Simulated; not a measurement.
## C: biaxial strain −2.50 %, plane normal [111], relaxed out of plane

Base system: C in the diamond structure (space group Fd-3m, No. 227; a = 3.5538 Å). Axes: x, y, z lie along the cube axes.

It is then changed as follows: biaxial strain −2.50 %, plane normal [111], relaxed out of plane (Cartesian); in-plane vectors clamped, the third vector and the atoms free.

Method: PBEsol, no SOC. k-mesh 16×16×16 (Γ-centred); smearing 0.05 eV (Fermi–Dirac).

```csv
quantity,base,changed,shift
volume per atom,5.61 Å³,5.35 Å³,-0.26 Å³
space group,Fd-3m (No. 227),R-3m (No. 166),–
energy relative to the base (free energy F),0 meV/atom,+30 meV/atom,+30 meV/atom
"pressure (mean of the normal stresses, compression positive)",0.00 GPa,23.79 GPa,+23.785 GPa
band gap (an upper bound: an edge found on the path is not a true extremum; the changed cell),4.03 eV,4.04 eV,+0.01 eV
out-of-plane strain,–,+0.30 %,–
ratio −ε⊥/ε∥,–,0.12,–
mean in-plane stress (compression positive),–,+35.7 GPa,–
```

No phonon test of stability was made.
